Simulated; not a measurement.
Base system: GaN in the wurtzite structure (space group P6_3mc, No. 186; a = 3.219 Å, c = 5.244 Å). Axes: x lies along a and z along c of the hexagonal cell.

(Cell as relaxed with PBE.)

Levels (PAW, earlier PAW set): PBE (420 eV, no SOC); r2SCAN (500 eV, without spin-orbit coupling).

Each level relaxes its own structure.

```
base                      PBE    r2SCAN
-------------------  --------  --------
volume per atom      11.76 Å³  11.37 Å³
lattice parameter a   3.219 Å   3.183 Å
band gap              1.71 eV   2.35 eV
```

Now apply this change: uniaxial stress, 1 GPa compression along x; all other stress components relax to zero.

```json
[
 {"quantity": "electron mass", "PBE": "0.14 mₑ along z, 0.16 mₑ across (at Γ)", "r2SCAN": "0.17 mₑ along z, 0.19 mₑ across (at Γ)"},
 {"quantity": "band gap", "PBE": "1.70 eV", "r2SCAN": "2.34 eV"},
 {"quantity": "strain response (xx, yy, zz)", "PBE": "(−0.36, +0.11, +0.06) %", "r2SCAN": "(−0.33, +0.10, +0.05) %"}
]
```

PBE's band gap lies 0.64 eV below r2SCAN's. Neither level is exact; r2SCAN is the comparison here, not a measurement.

Effective masses come from finite differences of ±0.01 Å⁻¹. Stability under load was not tested beyond the relaxation.
